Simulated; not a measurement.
Take Ti (space group P6/mmm, No. 191; a = 4.581 Å, c = 2.832 Å; a cell from a computed database, its experimental status unchecked; relaxed with 0.1 eV smearing) as the base. Axes: x lies along a and z along c of the hexagonal cell.

(Cell as relaxed with PBE.)

Levels (PAW, earlier PAW set): PBE (420 eV, without spin-orbit coupling); r2SCAN (500 eV, no spin-orbit coupling).

Each level relaxes its own structure.

```tsv
base	PBE	r2SCAN
volume per atom	17.16 Å³	17.03 Å³
lattice parameter a	4.581 Å	4.568 Å
band gap	zero	zero
```

The change: the cell is stretched by 2.79 % along y with no lateral relaxation; the atoms relax in the strained cell.

```tsv
quantity	PBE	r2SCAN
energy relative to the base (free energy F)	+7.7 meV/atom	+8.2 meV/atom
shortest interatomic distance	2.667 Å	2.657 Å
pressure (mean of the normal stresses, compression positive)	-2.8 GPa	-3.0 GPa
```

PBE's energy relative to the base lies 0.6 meV/atom below r2SCAN's; PBE's shortest interatomic distance lies 0.010 Å above r2SCAN's (0.4 %); PBE's pressure lies 0.2 GPa above r2SCAN's. Neither level is exact; r2SCAN is the comparison here, not a measurement.

Whether these cells are dynamically stable was not tested. The final runs are not spin-polarised. This is not the structure that Ti has at room temperature and ambient pressure.
